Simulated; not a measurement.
## Si with two functionals, pressure 7.5 GPa

The reference is Si (space group Ia-3, No. 206; a = 6.659 Å).

(Cell as relaxed with PBE.)

Levels (PAW): PBE (420 eV, spin-orbit coupling left out); PBEsol (420 eV, no SOC).

Each level relaxes its own structure.

| base | PBE | PBEsol |
|---|---|---|
| volume per atom | 18.45 Å³ | 17.98 Å³ |
| lattice parameter a | 6.659 Å | 6.602 Å |
| band gap | zero | zero |

It is then changed as follows: a hydrostatic pressure of 7.5 GPa.

```csv
quantity,PBE,PBEsol
lattice parameter a,6.493 Å,…
band gap,zero,…
```

**Question.** Given the PBE results, estimate those of PBEsol.

**Answer.** 
- lattice parameter a, PBEsol: 6.447 Å
- band gap, PBEsol: zero

PBE's lattice parameter a lies 0.046 Å above PBEsol's (0.7 %); the two agree on the band gap. Neither level is exact; PBEsol is the comparison here, not a measurement.

Load acts through the strain it causes; cell and atoms are relaxed under it. Whether these cells are dynamically stable was not tested. Competing high-pressure phases were not computed. This is not the structure that Si has at room temperature and ambient pressure. A zero or small gap of Si can be the functional's error rather than a property of the material.
